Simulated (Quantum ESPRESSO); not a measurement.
```yaml
crystal:
  lattice:
    - [-2.60085, 2.66597, 3.68561]
    - [2.60085, -2.66597, 3.68561]
    - [2.60085, 2.66597, -3.68561]
  atoms:
    - { symbol: Zr, position: [0.36927, 0.11368, 0.25098] }
    - { symbol: Zr, position: [0.62801, 0.87087, 0.74973] }
    - { symbol: Cr, position: [0.99297, 0.50560, 0.98924] }
    - { symbol: Cr, position: [0.01003, 0.99435, 0.49872] }
    - { symbol: W, position: [0.50199, 0.50792, 0.99534] }
    - { symbol: W, position: [0.99773, 0.50758, 0.51599] }
```

Computed with LDA (PZ), PSlibrary PAW (LDA) pseudopotentials (plane waves; Quantum ESPRESSO).

The set-up and first iterations of a Quantum ESPRESSO log for ZrCrW (P1, 6 atoms in the cell):

```
     file Zr.pz-spn-kjpaw_psl.1.0.0.UPF: wavefunction(s)  4S 4P renormalized
     file Cr.pz-spn-kjpaw_psl.1.0.0.UPF: wavefunction(s)  3S 3P 3D renormalized
     file W.pz-spn-kjpaw_psl.1.0.0.UPF: wavefunction(s)  6S 5P 5D renormalized
     G-vector sticks info
     --------------------
     sticks:   dense  smooth     PW     G-vecs:    dense   smooth      PW
     Sum        3861    1721    553               128221    38049    6955

     bravais-lattice index     =            0
     lattice parameter (alat)  =       9.9018  a.u.
     unit-cell volume          =     689.8212 (a.u.)^3
     number of atoms/cell      =            6
     number of atomic types    =            3
     number of electrons       =        80.00
     number of Kohn-Sham states=           48
     kinetic-energy cutoff     =      55.0000  Ry
     charge density cutoff     =     495.0000  Ry
     scf convergence threshold =      1.0E-09
   [... lines left out ...]
         4        Cr     tau(   4) = (   0.2397627   0.2617216  -0.3477089  )
         5        W      tau(   5) = (   0.0006319  -0.0053907   0.7136376  )
         6        W      tau(   6) = (   0.5091901   0.0031240  -0.0075150  )

   Crystallographic axes

     site n.     atom                  positions (cryst. coord.)
         1        Zr     tau(   1) = (  0.3692680  0.1136770  0.2509830  )
         2        Zr     tau(   2) = (  0.6280150  0.8708650  0.7497320  )
         3        Cr     tau(   3) = ( -0.0070300  0.5056030 -0.0107620  )
         4        Cr     tau(   4) = (  0.0100310 -0.0056480  0.4987180  )
         5        W      tau(   5) = (  0.5019890  0.5079230 -0.0046610  )
         6        W      tau(   6) = ( -0.0022720  0.5075790  0.5159910  )

     number of k points=    36  Fermi-Dirac smearing, width (Ry)=  0.0100
                       cart. coord. in units 2pi/alat
        k(    1) = (   0.0000000   0.0000000   0.0000000), wk =   0.0312500
        k(    2) = (   0.2518318   0.2456795   0.0000000), wk =   0.0625000
        k(    3) = (  -0.5036635  -0.4913590   0.0000000), wk =   0.0312500
   [... 33 lines left out ...]

     Dense  grid:   128221 G-vectors     FFT dimensions: (  72,  72,  72)

     Smooth grid:    38049 G-vectors     FFT dimensions: (  48,  48,  48)

     Initial potential from superposition of free atoms

     starting charge      79.9942, renormalised to      80.0000
     Self-consistent Calculation

     iteration #  1     ecut=    55.00 Ry     beta= 0.50

---- Real-time Memory Report at c_bands before calling an iterative solver
           455 MiB given to the printing process from OS
           210 MiB allocation reported by mallinfo(arena+hblkhd)
------------------

     negative rho (up, down):  5.102E+02 0.000E+00

     total energy              =   -3431.65938751 Ry
     estimated scf accuracy    <  453330.38735357 Ry

     iteration #  2     ecut=    55.00 Ry     beta= 0.50

---- Real-time Memory Report at c_bands before calling an iterative solver
           603 MiB given to the printing process from OS
           241 MiB allocation reported by mallinfo(arena+hblkhd)
------------------

     negative rho (up, down):  9.476E+02 0.000E+00

     total energy              =   -4975.04742007 Ry
     estimated scf accuracy    <  126412.34679013 Ry

     iteration #  3     ecut=    55.00 Ry     beta= 0.50

---- Real-time Memory Report at c_bands before calling an iterative solver
           604 MiB given to the printing process from OS
           242 MiB allocation reported by mallinfo(arena+hblkhd)
------------------

     negative rho (up, down):  1.099E+03 0.000E+00

     total energy              =   -5123.31827313 Ry
     estimated scf accuracy    <   17223.43541602 Ry
```

Q: Will this run converge, and how will it end?

A: The run ended unconverged after 100 iterations. It gives no final result for the task that was set. Warnings to mind: c_bands:  1 eigenvalues not converged; c_bands:  2 eigenvalues not converged; negative rho (up, down): 1.029E+03 0.000E+00. The last is the gravest: the negative charge far exceeds the cell's 80 electrons, and was already of this size at iteration 3. The density is unphysical and the printed total energies can't be used, so the run isn't merely short of iterations. The log goes on:

```
   [... 95 blocks of this kind left out ...]

     iteration # 99     ecut=    55.00 Ry     beta= 0.50

---- Real-time Memory Report at c_bands before calling an iterative solver
   [... lines left out ...]
           251 MiB allocation reported by mallinfo(arena+hblkhd)
------------------

     negative rho (up, down):  1.029E+03 0.000E+00

     total energy              =   -5140.93313248 Ry
     estimated scf accuracy    <       0.00002399 Ry

     iteration #100     ecut=    55.00 Ry     beta= 0.50

---- Real-time Memory Report at c_bands before calling an iterative solver
           612 MiB given to the printing process from OS
           251 MiB allocation reported by mallinfo(arena+hblkhd)
------------------

     negative rho (up, down):  1.029E+03 0.000E+00

     total energy              =   -5140.93313331 Ry
     estimated scf accuracy    <       0.00001639 Ry
     End of self-consistent calculation

     convergence NOT achieved after 100 iterations: stopping

   JOB DONE.
```

The starting cell comes from a database of computed structures (which also holds hypothetical and non-ambient phases and stackings), without a prior relaxation at this level. For this run, on top of that: atoms moved at random. Spin-orbit coupling is off.

The run was DFT, LDA (PZ), plane waves, PSlibrary PAW (LDA) pseudopotentials. Main settings of its input:

| key | value |
|---|---|
| ecutwfc | 55 Ry |
| ecutrho | 495 Ry |
| occupations | smearing |
| smearing | fermi-dirac |
| degauss | 0.0099958 Ry |
| K_POINTS | automatic 4 4 4 0 0 0 |
| conv_thr | 1e-09 Ry |
| mixing_beta | 0.5 |
